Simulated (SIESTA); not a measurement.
Input and output of a self-consistent single point for RhCl₃ (C2/m, 8 atoms in the cell) (SIESTA).

Level of theory: SIESTA with LDA PW92, numerical atomic orbitals DZP, PseudoDojo LDA standard norm-conserving potentials (rewritten from UPF to PSML).

The change in words: lattice scaled by 0.98. Reference geometry:
```
CELL_PARAMETERS angstrom
      3.00027    -5.19655     0.00000
      3.00027     5.19655     0.00000
     -1.95987     0.00000     5.88313
ATOMIC_POSITIONS crystal
  Rh 0.16664 0.83336 0.00000
  Rh 0.83336 0.16664 0.00000
  Cl 0.92422 0.57280 0.22317
  Cl 0.07578 0.42720 0.77683
  Cl 0.42720 0.07578 0.77683
  Cl 0.57280 0.92422 0.22317
  Cl 0.77831 0.77831 0.77618
  Cl 0.22169 0.22169 0.22382
```

Reference input (self-consistent single point, DFT, LDA PW92, numerical atomic orbitals DZP, PseudoDojo LDA standard norm-conserving potentials (rewritten from UPF to PSML)): XC.functional = LDA; XC.authors = PW92; potentials = PseudoDojo LDA standard; PAO.BasisSize = DZP; PAO.EnergyShift = 0.005 Ry; MeshCutoff = 350 Ry; kgrid.MonkhorstPack = 4 4 3; OccupationFunction = FD; ElectronicTemperature = 10 K; MaxSCFIterations = 150; SCF.Mixer.Method = Pulay; SCF.Mixer.Weight = 0.1. This run's input differs from it in these lines:

```diff
@@ -12,5 +12,5 @@
 %block LatticeVectors
-     3.000275000   -5.196550000    0.000000000
-     3.000275000    5.196550000    0.000000000
-    -1.959873000    0.000000000    5.883126000
+     2.940270000   -5.092619000    0.000000000
+     2.940270000    5.092619000    0.000000000
+    -1.920676000    0.000000000    5.765463000
 %endblock LatticeVectors
@@ -18,10 +18,10 @@
 %block AtomicCoordinatesAndAtomicSpecies
-     3.000275000    3.464643816    0.000000000  1
-     3.000275000   -3.464643816    0.000000000  1
-     4.054086823   -1.826171601    1.312937229  2
-    -0.013409823    1.826171601    4.570188771  2
-    -0.013409823   -1.826171601    4.570188771  2
-     4.054086823    1.826171601    1.312937229  2
-     3.149073845    0.000000000    4.566364739  2
-     0.891603155   -0.000000000    1.316761261  2
+     2.940270000    3.395350940    0.000000000  1
+     2.940270000   -3.395350940    0.000000000  1
+     3.973005732   -1.789648169    1.286678378  2
+    -0.013141732    1.789648169    4.478784622  2
+    -0.013141732   -1.789648169    4.478784622  2
+     3.973005732    1.789648169    1.286678378  2
+     3.086092790    0.000000000    4.475037071  2
+     0.873771210    0.000000000    1.290425929  2
 %endblock AtomicCoordinatesAndAtomicSpecies
```

Log, with long lists cut:

```
        iscf     Eharris(eV)        E_KS(eV)     FreeEng(eV)     dDmax    Ef(eV) dHmax(eV)
   scf:    1    -8984.860658    -9043.977450    -9043.977450  0.982021 -3.029781 20.335288
   scf:    2    -9068.991461    -9058.138798    -9058.138798  0.303501 -4.021709 11.327205
   scf:    3    -9064.643475    -9064.142883    -9064.142883  0.354828 -4.069526  0.592797
   scf:    4    -9063.751281    -9064.122148    -9064.122148  0.031288 -3.953882  2.097311
   scf:    5    -9063.737750    -9064.191327    -9064.191327  0.113972 -4.369679  1.561146
   [... 6 lines left out ...]
   scf:   12    -9064.334786    -9064.334786    -9064.334786  0.000014 -5.409307  0.000471
   scf:   13    -9064.334786    -9064.334786    -9064.334786  0.000024 -5.409268  0.000311
   scf:   14    -9064.334786    -9064.334786    -9064.334786  0.000029 -5.409234  0.000091
   scf:   15    -9064.334786    -9064.334786    -9064.334786  0.000002 -5.409233  0.000074
SCF Convergence by DM+H criterion
max |DM_out - DM_in|         :     0.0000020239
max |H_out - H_in|      (eV) :     0.0000743199
SCF cycle converged after 15 iterations

Using DM_out to compute the final energy and forces

siesta: E_KS(eV) =            -9064.3348

siesta: E_KS - E_eggbox =     -9064.3348

siesta: Atomic forces (eV/Ang):
     1    0.000000    0.006584   -0.000000
     2   -0.000000   -0.006584    0.000000
     3   -0.207245    0.348698    0.486579
     4    0.207245   -0.348698   -0.486579
     5    0.207245    0.348698   -0.486579
     6   -0.207245   -0.348698    0.486579
     7   -0.394183    0.000000   -0.487498
     8    0.394183    0.000000    0.487498
   Tot    0.000000   -0.000000   -0.000000
   Max    0.487498
   Res    0.315658    sqrt( Sum f_i^2 / 3N )
   Max    0.487498    constrained

   [... lines left out ...]
siesta: FreeEng =     -9064.334786
   [... lines left out ...]
siesta:    -0.010842   -0.000000   -0.000231
siesta:    -0.000000   -0.010624    0.000000
siesta:    -0.000231    0.000000   -0.007247

siesta: Cell volume =        172.660337 Ang**3

siesta: Pressure (static):
siesta:                Solid            Molecule  Units
siesta:           0.00010424          0.00030683  Ry/Bohr**3
siesta:           0.00957118          0.02817162  eV/Ang**3
siesta:          15.33472434         45.13591636  kBar
```

The run converged in 15 iterations. Against the reference run the free energy drops by 10.1 meV/atom, the pressure goes from -3.63 to 1.53 GPa, the largest force goes from 0.162 to 0.633 eV/Å and the gap on the mesh goes from 1.365 to 1.502 eV.

The starting cell comes from a database of computed structures (which also holds hypothetical and non-ambient phases and stackings), without a prior relaxation at this level. For this run, on top of that: lattice scaled by 0.98. Values carry the incompleteness of an atom-centred basis.
